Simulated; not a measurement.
InP under load (space group F-43m), the program with PBE with spin-orbit coupling, rigid bands. Condition of this run: hydrostatic pressure of 1 GPa (compression positive) (the target of the relaxation). Band gap 0.72 eV, N_c = 4.14e17 cm⁻³ and N_v = 2.36e19 cm⁻³ at 300 K, conductivity masses of 0.0698 mₑ (electrons) and 0.562 mₑ (holes). Take k_BT = 0.02585 eV.

### Question
What thermal injection velocity √(2k_BT/πm) limits a ballistic channel?

### Answer
2.04e7 cm/s for electrons and 7.18e6 cm/s for holes, a ratio of √(m_h/m_e) = 2.84, for dilute carriers.

### Question
A film of it is 5 nm thick. Estimate the confinement energies in an infinite well.

### Answer
ħ²π²/(2m t²) = 0.376 eV·nm²/(m/mₑ × t²) gives 215 meV for electrons and 26.8 meV for holes, so the gap would widen to about 0.96 eV. Finite barriers and nonparabolic bands lower this, and with several valleys or bands the heaviest mass along the normal sets the lowest level, not this average.

### Question
Find the intrinsic carrier density and the intrinsic Fermi level.

### Answer
n_i = √(N_c N_v) exp(−E_g/2k_BT) = 3.13e18 × exp(−13.93) = 2.8e12 cm⁻³. The level lies (k_BT/2) ln(N_v/N_c) = 52 meV from mid-gap (positive towards the conduction band). Each 0.1 eV added to the gap lowers n_i by a factor of 6.9.

Rigid bands with the computed gap; masses take one relaxation time for all states. Geometry: cell and atoms relaxed with PBEsol.
